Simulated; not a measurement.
**Convergence study of the k-point mesh for CaGaGeH (P3m1, 4 atoms in the cell)**

```
CaGaGeH
1.0
    4.13215     0.00000     0.00000
   -2.06607     3.57854     0.00000
    0.00000     0.00000     4.77483
Ca Ga Ge H
1 1 1 1
Direct
  0.33333   0.66667   0.01048
  0.00000   0.00000   0.56511
  0.66667   0.33333   0.42438
  0.00000   0.00000   0.92930
```

Level of theory: LDA (PW92), default PAW files made with PBE (plane waves).

Base settings: basis.ecutwfc = 420 eV; kpoints.mp_grid.grid = 7 7 5; hamiltonian.xc = lda; hamiltonian.pseudopotentials = {kind: paw} (the program's default PAW files); scf.occupations.method = fixed.

The second cell is the first with its lattice scaled by 0.98.

Only quantities that move along the ladder and can be compared are tabulated.

The count of work is k-points × plane waves × bands × iterations; it is no time. 

The starting cell comes from a database of computed structures (which also holds hypothetical and non-ambient phases and stackings), without a prior relaxation at this level. Its lattice was rescaled by up to half a per cent. One atom was moved a little off its site on purpose. In the base run, with a pressure of about -4 GPa the cell is away from its equilibrium volume at this level. The program's pressure includes its estimate of the finite-basis (Pulay) stress.

```tsv
kpoints.mp_grid.grid	free energy less the last step's (meV/atom)	energy of the compressed cell less the first (meV/atom)	pressure (GPa)	largest difference of a force vector from the last step's (eV/Å)	gap on the mesh (eV)	count of work / last
2 2 1	692.42	9.87	-0.20	0.955	0.977	0.0039
2 2 2	404.64	-3.50	-2.22	0.363	0.142	0.0078
3 3 2	103.33	-15.12	-3.98	0.187	0.487	0.010
3 3 3	85.31	-14.88	-3.93	0.184	0.848	0.012
4 4 3	25.61	-15.38	-4.02	0.072	0.621	0.015
5 5 4	11.01	-16.05	-4.13	0.035	0.417	0.029
6 6 5	4.48	-15.86	-4.10	0.014	0.507	0.046
7 7 5	1.86	-15.81	-4.09	0.008	0.549	0.055
7 7 6	2.15	-15.86	-4.10	0.009	0.283	0.069
8 8 6	1.02	-15.81	-4.09	0.005	0.272	0.086
9 9 7	0.47	-15.75	-4.09	0.003	0.479	0.12
10 10 7	0.24	-15.73	-4.08	0.002	0.470	0.14
11 11 8	0.14	-15.73	-4.08	0.001	0.288	0.19
12 12 9	0.07	-15.72	-4.08	0.001	0.411	0.25
13 13 10	0.04	-15.72	-4.08	0.000	0.291	0.31
15 15 11	0.01	-15.71	-4.08	0.000	0.391	0.44
16 16 12	0.01	-15.71	-4.08	0.000	0.272	0.54
18 18 14	0.00	-15.71	-4.08	0.000	0.272	0.79
20 20 15	0.00	-15.70	-4.08	0.000	0.328	1.0
```

Coarsest kpoints.mp_grid.grid that holds the free energy within 5 meV/atom of the last step, with all finer ones: 6 6 5, at 0.046 of the last step's count of work; the step before is off by 11 meV/atom.

Coarsest kpoints.mp_grid.grid that holds the forces within 0.02 eV/Å of the last step, with all finer ones: 6 6 5, at 0.046 of the last step's count of work; the step before is off by 0.035 eV/Å.

Coarsest kpoints.mp_grid.grid that holds the energy of the compressed cell less the first within 2 meV/atom of the last step, with all finer ones: 3 3 2, at 0.010 of the last step's count of work; the step before is off by 12 meV/atom.

The energy difference between the two cells stays within 1 meV/atom of the last step's from 3 3 2 on, the total only from 9 9 7 on: much of the error is common to both cells and cancels.

The gap on the mesh jumps up and down from mesh to mesh; it is no smooth measure of convergence.

Keys are those of the program.
